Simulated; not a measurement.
Band offsets of ZnSe less InP at a (110) junction, both in the zinc blende type on the lattice of InP, plain interfaces, from a 7/7 superlattice relaxed at PBE. Every level ran on that geometry; hybrids on coarser meshes.

Methods: PBE (plane waves to 420 eV, PAW); r2SCAN (plane waves to 500 eV, PAW); HSE06 (plane waves to 420 eV, PAW); HSE06 with spin-orbit coupling (plane waves to 420 eV, PAW). Geometries and values that name no level are of the first. Values not marked SOC have no spin–orbit coupling; PBE gaps are too small against experiment. Its k-point mesh 6×4×1, Fermi–Dirac width 0.01 eV. HSE06 ran on meshes of its own (5×4×5, 4×3×1, 4×3×4); its edges and gaps are taken over the mesh and over extra points off it, mostly where PBE has its edges.

```tsv
level	valence offset (eV)	conduction offset (eV)	alignment
PBE	-0.26	+0.02	–
r2SCAN	-0.31	+0.07	–
HSE06 edges, PBE line-up	?	?	?
HSE06	?	?	–
HSE06+SOC	?	?	?
```

Question: Complete the blanks.

Answer: 
- HSE06 edges, PBE line-up, valence offset (eV): -0.46
- HSE06 edges, PBE line-up, conduction offset (eV): +0.13
- HSE06 edges, PBE line-up, alignment: type I
- HSE06, valence offset (eV): -0.43
- HSE06, conduction offset (eV): +0.15
- HSE06+SOC, valence offset (eV): -0.40
- HSE06+SOC, conduction offset (eV): +0.14
- HSE06+SOC, alignment: type I

Against the last row, PBE's valence offset differs by +0.14 eV and its conduction offset by -0.12 eV (PBE less that row).
